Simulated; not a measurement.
Functionals compared on Cl on the 1x1 (0001) surface of hexagonal WC (cut with top plane W), one in a 2x2 cell, started at the site 'bridge W-W (span 2.9 Å)', in the program (plane waves, PAW). The structure was relaxed with PBE; the other rows are single points on it, each with its references at the same level. Cutoff 420 eV (500 eV for r2SCAN).

Model: 29-atom slab, 8.4 Å thick at the start under the adsorbate (thin: gaps and levels are the slab's own), 6x6x1 mesh, Fermi-Dirac 0.1 eV, dipole correction, 12 atoms held, the rest relaxed; held to the start's symmetry, so lower structures may exist; no spin, no spin-orbit, no U, no dispersion correction. At the end it is bonded to 3 W. In PBE it is, or lies within 0.03 eV of, the lowest of the starts that converged. These notes are the PBE run's. Adsorption energies are against ½ Cl2(g). A negative adsorption energy means that the adsorbate is more stable on the surface than in its reference.

```
functional  adsorption energy (eV)  work function of the top face (eV)  change of the work function (eV)          rough cost of the single point
----------  ----------------------  ----------------------------------  --------------------------------  --------------------------------------
PBE                          -2.83                                4.02                             -0.88                                       –
RPBE                         -2.53                                3.90                             -0.87           around 6 core-minutes (rough)
r2SCAN                         [?]                                 [?]                               [?]  about 10 core-minutes (a rough figure)
```

Q: Complete the blanks.

A: 
- r2SCAN, adsorption energy (eV): -3.20
- r2SCAN, work function of the top face (eV): 4.08
- r2SCAN, change of the work function (eV): -0.99

The program is a code for electronic structure.
